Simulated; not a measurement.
Surface: C(100) 2x1 dimer surface, 2 rows of 3 dimers, 6 layers, bottom layer H-capped and fixed, every top atom capped by H; cell 10.1 x 7.5 Å; about 4 Å thick over the host's atoms, 24 atoms held. All values below come from PBE-D3(BJ) (plane waves to 420 eV, PAW). Sampling: 1x2x1 k points. The slab states were run without spin polarisation. A thicker slab, a larger cell or a denser mesh can move such energies by a tenth of an eV or more. Energies are static: no zero-point or thermal part. Each state was relaxed from one prepared geometry.

End state of this step: the surface fragment of GeH4 exchanges a second ligand with a neighbouring C-H group. Atoms near the product:

| atom | x (Å) | y (Å) | z (Å) |
|---|---|---|---|
| H(15) | 10.699 | 0.630 | 7.372 |
| C(16) | 11.124 | 3.144 | 6.358 |
| H(31) | 10.692 | 3.144 | 7.368 |
| H(47) | 10.699 | 5.658 | 7.372 |
| H(62) | 8.173 | 0.608 | 7.362 |
| C(65) | 7.742 | 3.144 | 6.340 |
| H(78) | 9.806 | 3.153 | 9.528 |
| H(94) | 8.172 | 5.680 | 7.362 |
| Ge(a0) | 6.911 | 3.144 | 8.129 |
| H(a2) | 6.910 | 4.412 | 8.992 |
| H(a3) | 9.975 | 3.151 | 10.260 |
| H(a4) | 6.910 | 1.876 | 8.992 |

Problem. What energy does it take to move H2 into the gas, one a cell, with the surface relaxed behind it, and what are its closest contacts before it leaves?

Solution. 0.06 eV. Its closest contacts to the rest of the cell: H(78)...H(31) 2.33 Å, H(a3)...H(31) 2.98 Å, H(78)...H(a2) 3.20 Å.
